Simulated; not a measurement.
Results of PBE (PAW) for MgB4 (Pnma, No. 62).

Run with plane-wave cutoff 500 eV, scalar-relativistic PAW data made under PBE.

Computed at the level's own relaxed cell.

Q: Estimate the equilibrium volume per atom that the calculation returns.

A: 
- equilibrium volume per atom = 8.95 Å³/atom

Computed values are for the static lattice.

The program is a quantum-chemistry and plane-wave code.
